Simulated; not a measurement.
# PtGe under a change: biaxial strain +1.40 %, plane normal [001], relaxed out of plane

The reference is PtGe (space group Pnma, No. 62; a = 5.772 Å, b = 3.713 Å, c = 6.129 Å). Axes: x, y, z lie along a, b, c of the conventional cell.

The change: tensile biaxial strain of 1.40 % in the plane normal to [001], as in epitaxy on a mismatched substrate; the out-of-plane cell vector and the atoms relax.

Calculations: unnamed code, r2SCAN, PAW, cutoff 500 eV, scalar-relativistic without spin-orbit coupling. k-mesh 8×13×8 along a, b, c (Γ-centred); smearing 0.05 eV (Fermi–Dirac), for the changed cell.

The space group is still Pnma (No. 62) and the shortest interatomic distance increases by 0.005 Å to 2.485 Å. The pressure (mean of the normal stresses, compression positive) goes from zero to -2.0 GPa and the band gap remains zero. The out-of-plane strain is -1.45 % (rough) and the mean in-plane stress (compression positive) comes out as -3.1 GPa (rough).

Cost of the whole job for the changed cell (relaxation, final SCF and bands): roughly 23 core-minutes.

Without a gap, meshes like the base's 8×13×8 leave anisotropic stresses uncertain by several tenths of a GPa, and small strain energies with them. Stability against distortions was not tested. All final runs are without spin polarisation.
